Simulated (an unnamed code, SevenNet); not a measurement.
For tetragonal perovskite PbTiO₃, the machine-learned potential SevenNet-0 (trained on PBE and PBE+U data) gives:

| Quantity | Value |
|---|---|
| lattice constant a | 3.837 Å |
| lattice parameter c | 4.844 Å |
| elastic constant C11 | 155 GPa |
| elastic constant C44 | 28.2 GPa |
| polycrystal shear modulus | 33.5 GPa |

What does HSE06 in the unnamed code (PAW) give for the same quantities?


- lattice constant a: 3.808 Å (drops by 0.8 %)
- lattice parameter c: 4.684 Å (shrinks by 3.3 %)
- elastic constant C11: 196 GPa (grows by 26 %)
- elastic constant C44: 43.0 GPa (goes up by 52 %)
- Voigt–Reuss–Hill shear modulus: 44.7 GPa (grows by 33 %)

For comparison: lattice constant a 3.88 Å (measured, 0 K, extrapolated to 0 K; as tabulated in Zhang et al. (2017), arXiv:1702.04817); lattice parameter c 4.155 Å (measured, 0 K, extrapolated to 0 K; as tabulated in Zhang et al. (2017), arXiv:1702.04817); elastic constant C11 237 GPa (measured, room temperature, no zero-point or thermal correction; as tabulated in arXiv:0803.1729); elastic constant C44 69 GPa (measured, room temperature, not corrected to a static lattice; as tabulated in arXiv:0803.1729).

Changes are worked out from the printed values.

Unless a cell is named, each level is at its own relaxed cell (SevenNet-0 14.26, HSE06 13.58 Å³/atom).

Levels without +SOC leave out spin–orbit coupling, which shifts energies and cells of such heavy elements.

The unnamed code's density-functional and Hartree–Fock values are scalar-relativistic unless marked +SOC, with PAW data made under PBE.

The unnamed code is an electronic-structure program.
